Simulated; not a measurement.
Base system: CdGeAs₂ in the chalcopyrite structure (space group I-42d, No. 122).

```
CdGeAs2
1.0
   -3.02366     3.02366     5.74486
    3.02366    -3.02366     5.74486
    3.02366     3.02366    -5.74486
Cd Ge As
2 2 4
Cartesian
  0.00000   3.02366   2.87243
  0.00000   0.00000   0.00000
  3.02366   0.00000   2.87243
  0.00000   0.00000   5.74486
  1.51183   1.67342  -1.43622
  1.51183   1.35024   4.30865
  4.37390   1.51183   1.43622
 -1.35024   1.51183   7.18108
```

Level of theory: DFT with PBE, PAW potentials and a 420 eV plane-wave cutoff, no SOC.

Before the change:

- c/a ratio = 1.900
- Lattice parameter a = 6.047 Å

The change: every As is replaced by Au, then cell and atoms are relaxed.

Q: What does the calculation give for the c/a ratio and lattice parameter a after the change?

A: The c/a ratio drops by 1.174, from 1.900 to 0.726; the lattice parameter a grows by 1.655 Å (6.047 Å → 7.702 Å).

No phonon test of stability was made. As relaxed here, CdAu2Ge is a hypothetical phase, not in the database extracts checked. All final runs are without spin polarisation. CdAu2Ge changed shape or symmetry markedly on relaxing and may have left the parent's structure type.
